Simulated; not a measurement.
## Layer couplings of AgI

Some of 12 computed stackings. The model is E = E0 − Σ J_n ⟨s_i s_(i+n)⟩ a layer, n up to 3.

Levels used, each named beside its values: PBE (plane waves to 420 eV, PAW); HSE06 (plane waves to 420 eV, PAW). Geometries and values that name no level are of the first. Scalar-relativistic, without spin–orbit coupling; PBE gaps are too small against experiment; with elements this heavy it can move edges by tenths of an eV. HSE06 ran on meshes of its own (6×6×6, 6×6×3, 6×6×2, 6×6×1); its edges and gaps are taken over the mesh and over extra points off it, mostly where PBE has its edges.

```tsv
Hägg sequence	E − E(3C) (meV a layer)
+	0.0
-+	+1.6
----++++	+0.4
--++	+0.8
-------+	+0.4
--+	+1.1
---+	+0.8
-----++	+0.5
---+++	+0.5
```

Task: Fit the couplings to all stackings.

Result: J1 = +0.8, J2 = 0.0, J3 = 0.0 meV, rms error 0.0 meV a layer.
